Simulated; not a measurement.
FeO, pressure series

Start from FeO in the rock salt structure (space group Fm-3m, No. 225; ferromagnetic).

```xyz
2
Lattice="0.0000 2.1229 2.1229 2.1229 0.0000 2.1229 2.1229 2.1229 0.0000" Properties=species:S:1:pos:R:3 pbc="T T T"
O      0.0000     0.0000     0.0000
Fe     2.1229     2.1229     2.1229
```

Cell and atoms are relaxed at each pressure.

Method: PBEsol, without spin-orbit coupling.

Notes on the quantities. enthalpy: H = E + PV relative to the base's energy.

| variant | enthalpy | density | largest site moment |
|---|---|---|---|
| base | – | 6.23 g/cm³ | 3.42 μB |
| pressure −2 GPa | -0.12 eV/atom | 6.17 g/cm³ | 3.42 μB |
| pressure −1 GPa | -0.06 eV/atom | 6.20 g/cm³ | 3.42 μB |
| pressure 1.8 GPa | +0.11 eV/atom | 6.29 g/cm³ | 3.41 μB |
| pressure 4.2 GPa | +0.25 eV/atom | 6.36 g/cm³ | 3.41 μB |
| pressure 9 GPa | +0.53 eV/atom | 6.49 g/cm³ | 3.39 μB |
| pressure 18 GPa | +1.03 eV/atom | 6.75 g/cm³ | 3.30 μB |
| pressure 30 GPa | +1.68 eV/atom | 7.11 g/cm³ | 3.11 μB |
| pressure 45 GPa | +2.44 eV/atom | 7.53 g/cm³ | 2.86 μB |
| pressure 60 GPa | +3.17 eV/atom | 7.89 g/cm³ | 2.63 μB |

Load acts through the strain it causes; cell and atoms are relaxed under it. Stability against distortions was not tested. No other phases were tried under pressure. No Hubbard U is applied and the magnetic state is the run's own (FeO ferromagnetic); small cells can't hold the antiferromagnetic order that many such compounds have, so gaps and moments can be off. In its common phase, real FeO is an antiferromagnetic insulator at low temperature.
